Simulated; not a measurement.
Start from ScCuO2 (space group P6_3/mmc, No. 194).

ScCuO2 is taken in the hexagonal space group P6₃/mmc (No. 194), Pearson symbol hP8. Cell: a = b = 3.203 Å, c = 11.284 Å, α = β = 90.00°, γ = 120.00°. Cu on 2c has 2 O at 1.811 Å (linear). Sc on 2a is surrounded by 6 O at 2.107 Å (octahedral). O on 4f has 1 Cu at 1.811 Å and 3 Sc at 2.107 Å (tetrahedral). (Neighbours: up to the widest gap in distance over summed covalent radii, below 1.35, at either atom; cation-cation and far metal-metal contacts left out.)

The values are results of plane-wave PAW DFT at the PBEsol level (unnamed code 420 eV), no SOC, not measurements.

For the base:

* **Pressure**: 0.0 kbar

Now apply this change: every lattice vector is stretched by 1.50 %; the atoms relax in the strained cell.

Q: Predict the new pressure.

A: The pressure (mean of the normal stresses, compression positive) goes from zero to -63.5 kbar.

Q: What happens to the energy relative to the base?

A: The energy rises by 12 meV/atom.

No phonon test of stability was made. No Hubbard U is applied. All final runs are without spin polarisation.
